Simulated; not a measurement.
Short convergence ladders for KCl (Fm-3m, 2 atoms in the cell)

```
KCl
1.0
    0.00000     3.13557     3.13557
    3.13557     0.00000     3.13557
    3.13557     3.13557     0.00000
K Cl
1 1
Cartesian
  0.00000   0.00000   0.00000
  3.13557   3.13557   3.13557
```

Base method: PBE (plane waves, PAW).

Base settings: basis.ecutwfc = 30.9 Ry; kpoints.mp_grid.grid = 7 7 7; hamiltonian.xc = pbe; hamiltonian.pseudopotentials = {kind: paw} (the program's default PAW files); scf.occupations.method = fermi_dirac; scf.occupations.width = 0.0015 Ry.

Core times come from one kind of shared machine, to one figure; runs under 30 s give none.

**Zone-centre phonons against the cutoff**

In this ladder: scf.occupations.method = fixed; scf.occupations.width = default; phonons.method = dfpt; phonons.dielectric = true; phonons.rigid_motions = translations.

The mesh stays at the base's, so the ladder's end is converged at best in this setting alone.

Frequencies are those of the unrelaxed cell, without the LO-TO term of polar crystals.

Only quantities that move along the ladder and can be compared are tabulated.

| basis.ecutwfc | highest zone-centre frequency (cm⁻¹) |
|---|---|
| 15.4 Ry | 138.6 |
| 18.4 Ry | 141.3 |
| 21.7 Ry | 143.3 |
| 26.1 Ry | 142.5 |
| 30.9 Ry | 142.5 |
| 37.1 Ry | 142.5 |
| 46.3 Ry | 142.5 |

Coarsest basis.ecutwfc that holds the highest zone-centre frequency within 2 cm⁻¹ of the last step, with all finer ones: 18.4 Ry; the step before is off by 3.9 cm⁻¹.

**The q mesh of the phonons**

In this ladder: kpoints.mp_grid.grid = 12 12 12; scf.occupations.method = fixed; scf.occupations.width = default; phonons.method = dfpt; phonons.dielectric = true; phonons.rigid_motions = translations.

Only quantities that move along the ladder and can be compared are tabulated.

Thermal sums run over frequencies interpolated from this q mesh.

| phonons.qmesh | zero-point energy (meV/atom) | vibrational free energy at 300 K (meV/atom) | core time / last (rough) |
|---|---|---|---|
| 1 1 1 | 20.62 | -53.81 | – |
| 2 2 2 | 21.72 | -48.33 | 0.1 |
| 3 3 3 | 21.72 | -48.60 | 0.4 |
| 4 4 4 | 21.73 | -48.46 | 1 |

Coarsest phonons.qmesh that holds the vibrational free energy at 300 K within 2 meV/atom of the last step, with all finer ones: 2 2 2, at about 0.1 of the last step's time; the step before is off by 5.4 meV/atom.

Coarsest phonons.qmesh that holds the zero-point energy within 1 meV/atom of the last step, with all finer ones: 2 2 2, at about 0.1 of the last step's time; the step before is off by 1.1 meV/atom.

On the base run: the starting cell has typed, rounded lattice constants, without a prior relaxation at this level. Its lattice was rescaled by up to half a per cent.

Left out of this page: 1 run of the series stopped by limits of time or memory.

Keys are those of the program.
